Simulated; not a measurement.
Step 2 of the relaxation of O vacancy (broken-bond start) in alpha Ga2O3, charge 0: positions (Å) and forces (eV/Å). Method: PBE, PAW (plane waves to 420 eV). 2×2×2 Γ-centred k-points, no spin polarisation. The relaxation began from the geometry relaxed at the charge before, with small random moves. Other starts of this defect can end lower.

```
119
Lattice="10.1157 0.0000 0.0000 -5.0578 8.7604 0.0000 0.0000 0.0000 13.6234" Properties=species:S:1:pos:R:3:forces:R:3 pbc="T T T"
Ga     0.0384    -0.0805     1.9000   -0.6472    0.5471    0.4788
Ga     0.0459    -0.0521     4.9313   -0.1021    0.4017   -0.7807
Ga     0.0062    -0.0143     8.7740   -0.0257    0.0254   -0.0728
Ga     0.0104    -0.0068    11.6491   -0.0455   -0.0202    0.1252
Ga    -0.0055     2.9161     0.2967    0.0209   -0.0877    0.4332
Ga     0.0258     3.0000     4.3151   -0.4632   -0.9059   -0.8019
Ga    -0.0018     2.9201     7.1553    0.0219   -0.0926   -0.2774
Ga     0.0081     2.9082    11.0403    0.0199    0.0162    0.0647
Ga     2.4975     1.4500     2.5850    0.0357    0.4984    0.0803
Ga     2.5470     1.4627     6.5077   -0.2894    0.0559   -0.2650
Ga     2.5369     1.4465     9.3872   -0.0264    0.0747   -0.0550
Ga     2.5456     1.4535    13.3056   -0.0907    0.0560    0.2481
O     -1.7545     3.0407    10.2127    0.0072    0.0000    0.0021
O     -0.7531     1.5840    12.4881    0.0326   -0.0181   -0.1660
O     -1.5112     2.9246     5.6492   -0.4486   -0.0117    0.4930
O      1.5052     0.0274     3.3978    0.0318   -0.4760    0.2843
O      0.7756     1.3175    10.2106   -0.0187    0.0109   -0.0203
O      0.7439     1.5873     5.6418    0.5506    0.0059    0.6412
O     -0.7605     4.2318    12.4964   -0.0567    0.0510   -0.1842
O      1.7624     0.1255     7.9296    0.0135   -0.0120    0.0991
O      0.9502     1.4602     1.1972    0.2102    0.1790   -0.4381
O      1.5373     2.9053    12.4897    0.0191    0.0425   -0.0609
O      0.7820     4.2430     5.6734    0.1282    0.3412    0.3763
O      3.2700     0.1276     1.1293    0.0777   -0.0389   -0.0862
O      1.7643     2.7786     7.9419    0.0887    0.0355    0.1268
O      3.5269    -0.0120    10.2111    0.0417   -0.0031    0.0003
O      1.7393     3.0657     3.4182    0.5986    0.0350   -0.2731
O      4.0678     1.4518     7.9427   -0.0163   -0.0259    0.0483
O      3.2904     2.7797     1.1314   -0.0324   -0.0247   -0.0521
Ga    -2.5449     4.3902     1.9418    0.3621   -0.1986    0.2704
Ga    -2.5470     4.3911     4.8258    0.2772   -0.2857   -0.1047
Ga    -2.5301     4.3711     8.7745    0.0812    0.0098   -0.0657
Ga    -2.5183     4.3715    11.6512    0.0061   -0.0065    0.1027
Ga    -2.5148     7.2863     0.2806    0.0242    0.0088    0.1509
Ga    -2.5089     7.2988     4.2318   -0.1060    0.0881   -0.1927
Ga    -2.5208     7.2889     7.1203    0.0184    0.0023   -0.1086
Ga    -2.5215     7.2914    11.0338   -0.0468   -0.0414    0.0645
Ga     0.0112     5.8377     2.5673   -0.0134   -0.1082    0.1223
Ga     0.0026     5.8379     6.5052    0.0232   -0.0386   -0.1793
Ga     0.0116     5.8328     9.3934   -0.0465   -0.0532   -0.0855
Ga     0.0041     5.8301    13.3084    0.0578   -0.0347    0.1834
O     -3.2978     5.7148     3.4028    0.0231    0.0819   -0.0058
O     -4.2881     7.4281    10.2100    0.0684   -0.0377    0.0347
O     -3.2871     5.9665    12.4780   -0.0224   -0.0328   -0.0795
O     -4.0427     7.2756     5.6787    0.1088   -0.2558    0.2331
O     -0.9741     4.3845     3.4053   -0.3318    0.4081   -0.1825
O     -1.7525     5.6950    10.2166   -0.0114    0.0397   -0.0100
O     -1.7548     5.9627     5.6721   -0.0175    0.1312    0.0755
O     -3.2944     8.6304    12.4941    0.0018   -0.0920   -0.1381
O     -0.7632     4.5069     7.9477   -0.0505    0.0653    0.1161
O     -1.5303     5.8310     1.1298   -0.0226    0.1113   -0.1421
O     -0.9888     7.2906    12.4841   -0.0141    0.0559   -0.1189
O     -1.7673     8.6256     5.6588    0.0197    0.0027    0.1218
O      0.7763     4.5147     1.1280   -0.0876   -0.0322   -0.1402
O     -0.7580     7.1575     7.9339    0.0263    0.0901    0.1561
O      1.0074     4.3735    10.2217   -0.0445   -0.0323   -0.0093
O     -0.7627     7.4326     3.3918   -0.0407    0.0285    0.0461
O      1.5354     5.8237     7.9472    0.0165    0.0051    0.0410
O      0.7610     7.1707     1.1318    0.0093   -0.0619   -0.1091
Ga     5.0306    -0.0107     1.9549    0.1373    0.1340    0.1764
Ga     5.0580     0.0018     4.8464    0.0818    0.0175   -0.1805
Ga     5.0693    -0.0053     8.7654    0.0137   -0.0685   -0.0755
Ga     5.0621    -0.0121    11.6473    0.0418    0.0357    0.0896
Ga     5.0533     2.9097     0.3076    0.0836   -0.0250    0.1469
Ga     5.0536     2.9088     4.2389    0.1326    0.0009   -0.2294
Ga     5.0694     2.9079     7.1131    0.0072    0.0312   -0.1188
Ga     5.0651     2.9104    11.0368    0.0003   -0.0281    0.0997
Ga     7.5522     1.4886     2.4976    0.8823   -0.2891    0.8484
Ga     7.6086     1.4512     6.4997   -0.0739    0.1444   -0.3858
Ga     7.5920     1.4513     9.3800    0.0210   -0.0257   -0.0100
Ga     7.5928     1.4527    13.2668    0.0573   -0.0520    0.3605
O      4.2802     1.3269     3.3966   -0.0415   -0.0333    0.0168
O      3.3026     3.0461    10.2147   -0.0085   -0.0538   -0.0143
O      4.3051     1.5864    12.4842    0.0183   -0.0689   -0.0820
O      3.5287     2.9287     5.6745    0.0066   -0.0728    0.1065
O      6.6001     0.0147     3.4162   -0.4973    0.0708   -0.1395
O      5.8270     1.3147    10.2048    0.0186    0.0259    0.0074
O      5.8195     1.5926     5.6707    0.1826    0.0019    0.1873
O      4.2955     4.2365    12.4928   -0.0331   -0.0169   -0.1276
O      6.8363     0.1220     7.9321   -0.0945    0.0404    0.0881
O      6.0546     1.4506     1.1477   -0.2893    0.0358   -0.3461
O      6.5986     2.9131    12.4819   -0.0781    0.0634   -0.1181
O      5.8297     4.2403     5.6721   -0.0766    0.0831    0.1347
O      8.3518     0.1384     1.1452    0.0747   -0.3610   -0.4633
O      6.8298     2.7822     7.9396    0.0235   -0.0424    0.0574
O      8.5902    -0.0087    10.2149   -0.0186    0.0402   -0.0363
O      6.8244     3.0640     3.3888   -0.3879    0.2884    0.2405
O      9.1216     1.4455     7.9350    0.0372   -0.0173    0.1230
O      8.3421     2.7779     1.1379    0.1746    0.3389   -0.4590
Ga     2.5274     4.3815     1.9566   -0.0405   -0.1423    0.1838
Ga     2.5553     4.4076     4.8401   -0.1167   -0.0632   -0.1407
Ga     2.5382     4.3726     8.7782    0.0201   -0.0504   -0.0658
Ga     2.5352     4.3695    11.6598   -0.0316   -0.0040    0.0786
Ga     2.5238     7.2880     0.3019    0.0761    0.1861    0.2036
Ga     2.5182     7.3550     4.2175    0.3253   -0.3067   -0.1114
Ga     2.5269     7.2788     7.1198    0.0383    0.0221   -0.2101
Ga     2.5365     7.2925    11.0389    0.0384    0.0000    0.1032
Ga     5.0553     5.8271     2.5816   -0.1071    0.1003    0.1007
Ga     5.0618     5.8183     6.5197   -0.0378    0.0149   -0.1326
Ga     5.0678     5.8290     9.3948   -0.0543    0.0264   -0.0853
Ga     5.0602     5.8259    13.3010    0.0097    0.0592    0.1637
O      1.7746     5.7280     3.4046    0.0336    0.0419    0.0157
O      0.7737     7.4230    10.2122   -0.0100    0.0337   -0.0229
O      1.7703     5.9664    12.4878    0.0153   -0.0117   -0.0824
O      1.0031     7.3038     5.6791   -0.0203   -0.0511    0.0877
O      4.0616     4.3770     3.4068    0.0305    0.0182   -0.0046
O      3.3052     5.7003    10.2153    0.0074    0.0026    0.0033
O      3.3137     5.9880     5.6699    0.0127    0.0227    0.0928
O      1.7691     8.6209    12.4792   -0.1314   -0.0444   -0.1458
O      4.3021     4.5026     7.9444   -0.0538    0.0022    0.1000
O      3.5327     5.8391     1.1451    0.0265    0.0351   -0.1323
O      4.0697     7.3007    12.4942    0.0321   -0.0531   -0.1215
O      3.3209     8.6449     5.6243   -0.2966    0.0180    0.3912
O      5.8262     4.5020     1.1342   -0.2219    0.0528   -0.1951
O      4.2921     7.1664     7.9316    0.0696   -0.0275    0.1149
O      6.0605     4.3695    10.2166    0.0101    0.0137   -0.0055
O      4.3121     7.4889     3.3889   -0.0723   -0.2811    0.0873
O      6.5940     5.8341     7.9521    0.0181   -0.0093    0.0391
O      5.8443     7.1402     1.1196    0.1304   -0.2792   -0.2210
```

The cell's energy here lies 0.69 eV above the relaxed end, reached after 9 steps.
